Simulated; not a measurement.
## By hand: formation energy of Ba2Ti2(NF)3 (P-4m2) from the elements

This concerns the formation energy of Ba2Ti2(NF)3 (P-4m2) from the elements. Reaction: 2 Ti (hcp) + 2 Ba (bcc) + 3/2 F2 (gas) + 3/2 N2 (gas) → Ba2Ti2(NF)3 (P-4m2). A negative value means that the right-hand side lies lower. The value is per atom of the solid.

Ba2Ti2(NF)3 (P-4m2), 10 atoms in the cell; this is a structure built by hand that this text hasn't matched to a measured one; spin state with PBE: run without spin. Conventional cell: a = b = 4.0704 Å, c = 8.5370 Å, α = β = γ = 90.00°.

Setting: static, neutral cells (PAW) whose structures rest at the PBE level. The program runs with its PAW set soft_1. Other levels take these structures. The lattices are those relaxed with PBE, so at other levels the solids can be strained, which adds to the spread. A dispersion term (D3(BJ), or D4 for r2SCAN) was computed beside these levels and is taken off wherever the name lacks it. Spin-orbit coupling is left out.

Total energies of the cells in eV, at zero smearing width. They compare only within one column; the weights balance every element.

```tsv
cell	atoms	weight	PBE	RPBE
Ba2Ti2(NF)3 (P-4m2)	10	+1	-20489.32600	-20527.54299
Ti (hcp)	2	−1	-4999.33461	-5008.06597
Ba (bcc)	1	−2	-5949.69929	-5959.35579
F2 (gas)	2	−3/2	-1611.20111	-1615.59771
N2 (gas)	2	−3/2	-768.03289	-771.51486
```

PBE: (-20489.32600) − (-4999.33461) − 2 × (-5949.69929) − 3/2 × (-1611.20111) − 3/2 × (-768.03289) = -21.742 eV; dividing by 10 atoms gives -2.17 eV/atom.

RPBE: (-20527.54299) − (-5008.06597) − 2 × (-5959.35579) − 3/2 × (-1615.59771) − 3/2 × (-771.51486) = -20.097 eV; dividing by 10 atoms gives -2.01 eV/atom.

What follows from the PBE value: A formula unit of Ba2Ti2(NF)3 has 10 atoms, so it forms with -2.1742 × 10 = -21.742 eV, or -2097.8 kJ/mol at 96.485 kJ/mol per eV.
